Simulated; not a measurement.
A computed series for LiCrO2: magnetic orders

The parent structure is LiCrO2 (space group R-3m, No. 166; ferromagnetic).

```
LiCrO2
1.0
    1.47235     0.85006     4.79732
   -1.47235     0.85006     4.79732
    0.00000    -1.70012     4.79732
Li Cr O
1 1 2
Direct
  0.00000   0.00000   0.00000
  0.50000   0.50000   0.50000
  0.24116   0.24116   0.24116
  0.75884   0.75884   0.75884
```

Each order is relaxed in cell and atoms; arrows give the starting signs on the magnetic atoms.

Calculations: PBE, scalar-relativistic without spin-orbit coupling.

Notes on the quantities. gap character: in this cell's own zone, which can be folded.

```csv
change,band gap,gap character,largest site moment,shortest interatomic distance
base,1.15 eV,–,2.42 μB,2.010 Å
"↑↓ start, q = (0, 1/2, 1/2), 8 atoms",1.49 eV,direct at A,2.29 μB,2.005 Å
"↑↓ start, q = (1/2, 1/2, 1/2), 8 atoms",1.40 eV,"indirect, k = (0, 0.231, 0.231) in the run's primitive reciprocal basis → F",2.41 μB,2.010 Å
"↑↓ start, q = (0, 0, 1/2), 8 atoms",1.56 eV,direct at M₂,2.29 μB,2.005 Å
non-magnetic,zero,–,–,1.985 Å
```

The magnetic state is the one reached from the starting moments; the real material's order can differ, and small cells can't hold many antiferromagnetic ones. Whether these cells are dynamically stable was not tested. No Hubbard U is applied, and correlation can decide whether such a compound is a metal. Where the two band edges lie in opposite spin channels, the gap is a spin-flip gap. Spin-polarised in the final run: ↑↓ start, q = (0, 1/2, 1/2), 8 atoms, base, ↑↓ start, q = (1/2, 1/2, 1/2), 8 atoms and ↑↓ start, q = (0, 0, 1/2), 8 atoms; the other runs are not. Labels are those of the standard path for the cell's own space group.
